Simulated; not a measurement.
A 97-atom cell of C on the N site + 1 H in wurtzite GaN, charge 0, off equilibrium (a step of a relaxation). Computed with PBE, PAW (plane waves to 420 eV). 2×2×2 shifted k-points, no spin polarisation. The relaxation began from host sites, with small random moves. Other starts of this defect can end lower.

```
97
Lattice="9.655 0.000 0.000 0.000 11.149 0.000 0.000 0.000 10.486" Properties=species:S:1:pos:R:3 pbc="T T T"
Ga    -0.003     1.850     5.231
Ga    -0.001     3.704     2.596
Ga     1.689     0.938     2.685
Ga     1.610     4.640     5.226
C     -0.004     1.800     1.954
N     -0.002     3.701     4.573
N      1.630     0.919     4.639
N      1.608     4.641     1.964
Ga    -0.003     1.927    10.387
Ga    -0.002     3.731     7.828
Ga     1.611     0.930     7.850
Ga     1.615     4.659    10.478
N     -0.002     1.864     7.208
N      0.002     3.773     9.793
N      1.612     0.941     9.814
N      1.613     4.651     7.199
Ga     0.001     7.429     5.242
Ga    -0.002     9.292     2.625
Ga     1.607     6.498     2.619
Ga     1.615    10.205     5.255
N      0.003     7.432     1.974
N      0.000     9.286     4.601
N      1.609     6.500     4.590
N      1.628    10.215     1.990
Ga     0.001     7.442    10.484
Ga     0.001     9.292     7.873
Ga     1.609     6.505     7.859
Ga     1.617    10.236    10.490
N      0.000     7.434     7.218
N      0.001     9.303     9.851
N      1.611     6.515     9.836
N      1.609    10.214     7.223
Ga     3.231     1.861     5.263
Ga     3.228     3.715     2.617
Ga     4.826     0.919     2.627
Ga     4.829     4.645     5.239
N      3.248     1.860     1.972
N      3.222     3.713     4.590
N      4.827     0.922     4.602
N      4.828     4.649     1.969
Ga     3.214     1.863    10.479
Ga     3.218     3.721     7.861
Ga     4.827     0.929     7.873
Ga     4.828     4.649    10.479
N      3.225     1.864     7.226
N      3.219     3.722     9.836
N      4.829     0.930     9.844
N      4.827     4.650     7.215
Ga     3.219     7.427     5.243
Ga     3.222     9.273     2.622
Ga     4.829     6.498     2.619
Ga     4.827    10.215     5.246
N      3.219     7.420     1.973
N      3.222     9.281     4.598
N      4.828     6.501     4.593
N      4.827    10.209     1.978
Ga     3.218     7.438    10.485
Ga     3.219     9.291     7.868
Ga     4.827     6.506     7.863
Ga     4.827    10.225    10.490
N      3.219     7.434     7.216
N      3.220     9.295     9.843
N      4.829     6.510     9.837
N      4.827    10.221     7.221
Ga     6.425     1.859     5.261
Ga     6.435     3.717     2.615
Ga     7.961     0.929     2.685
Ga     8.045     4.640     5.226
N      6.405     1.861     1.974
N      6.434     3.712     4.592
N      8.024     0.917     4.640
N      8.044     4.639     1.964
Ga     6.437     1.860    10.482
Ga     6.436     3.721     7.861
Ga     8.041     0.930     7.850
Ga     8.042     4.660    10.476
N      6.427     1.863     7.226
N      6.437     3.720     9.836
N      8.045     0.940     9.817
N      8.041     4.652     7.199
Ga     6.437     7.427     5.242
Ga     6.430     9.273     2.624
Ga     8.051     6.501     2.617
Ga     8.044    10.205     5.256
N      6.438     7.420     1.972
N      6.435     9.283     4.598
N      8.048     6.501     4.589
N      8.028    10.213     1.988
Ga     6.435     7.438    10.484
Ga     6.435     9.292     7.867
Ga     8.046     6.506     7.859
Ga     8.040    10.232    10.486
N      6.436     7.434     7.217
N      6.436     9.297     9.842
N      8.044     6.518     9.836
N      8.046    10.214     7.226
H     -0.004     0.660     1.532
```

### Question
Which atoms (counted from 1) feel the largest forces, and how much energy is released by the end of this relaxation?

### Answer

```tsv
atom	Fx	Fy	Fz	size (eV/Å)
C5	0.01	-2.41	-0.85	2.55
H97	0.00	2.07	0.75	2.20
Ga9	0.04	0.00	0.17	0.18
Ga67	0.06	0.15	-0.05	0.16
```
Relaxation lowers the energy by 0.14 eV.
